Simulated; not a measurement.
The reference is InAs in the zinc blende structure (space group F-43m, No. 216).

```yaml
crystal:
  lattice:
    - [0.00000, 3.09331, 3.09331]
    - [3.09331, 0.00000, 3.09331]
    - [3.09331, 3.09331, 0.00000]
  atoms:
    - { symbol: As, position: [0.75000, 0.75000, 0.75000] }
    - { symbol: In, position: [0.00000, 0.00000, 0.00000] }
```

Cartesian axes are those of the cell as printed.

The values are results of PBE, no SOC, earlier PAW set, not measurements.

Strains are applied to the cell and any free atomic positions relax; under biaxial strain the out-of-plane vector relaxes too; under stress the whole cell relaxes.

One change was made to it. Results:

| quantity | base | after |
|---|---|---|
| volume per atom | 29.60 Å³ | 30.62 Å³ |
| energy relative to the base (free energy F) | 0 meV/atom | +42 meV/atom |
| band gap | zero | zero |

### Question
Which change produced these results?
A) uniaxial stress, 5 GPa tension along x
B) strain tensor (xx, yy, zz, yz, xz, xy) = (−1.34, −1.48, +2.19, −0.43, −2.10, +1.98) %
C) biaxial strain −2.87 %, plane normal [111], relaxed out of plane

### Answer
A, uniaxial stress, 5 GPa tension along x. For comparison, the energy relative to the base in the other runs: strain tensor (xx, yy, zz, yz, xz, xy) = (−1.34, −1.48, +2.19, −0.43, −2.10, +1.98) % gives +14 meV/atom; biaxial strain −2.87 %, plane normal [111], relaxed out of plane gives +17 meV/atom.

A case with no gap was solved on a k-mesh chosen for an insulator, which is coarse for it. Stability under load was not tested beyond the relaxation. The final runs are not spin-polarised. Gaps under 0.05 eV, about the width of the smearing, are given as zero. The zero or small gap of InAs can change with the level of theory.
